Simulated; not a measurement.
Take GaAs (space group Pm-3n, No. 223; a = 7.087 Å; a hypothetical phase, not in the database extracts checked) as the base.

(Cell as relaxed with PBE.)

Levels (PAW): PBE (420 eV, 6×6×6 k-mesh, no spin-orbit coupling); PBEsol (420 eV, 4×4×4 k-mesh, no spin-orbit coupling).

Each level relaxes its own structure.

```csv
base,PBE,PBEsol
volume per atom,29.66 Å³,28.37 Å³
lattice parameter a,708.7 pm,698.2 pm
band gap,zero,0.28 eV
```

One thing is altered: an isotropic linear strain of +2.63 %; the atoms relax in the strained cell.

```csv
quantity,PBE,PBEsol
pressure,-3.0 GPa,-3.3 GPa
energy relative to the base (free energy F),+24 meV/atom,+25 meV/atom
band gap,zero,zero
```

PBE's pressure lies 0.3 GPa above PBEsol's; their energies relative to the base are too close to rank, as the k-meshes differ; both give a zero band gap in the strained cell. Neither level is exact; PBEsol is the comparison here, not a measurement.

Stability against distortions was not tested. The final runs are not spin-polarised. Gaps under 0.05 eV, about the width of the smearing, are given as zero. The base's gaps (zero with PBE, 0.28 eV with PBEsol) come from different k-meshes and different relaxed volumes, so their difference can't be put down to the functional alone.
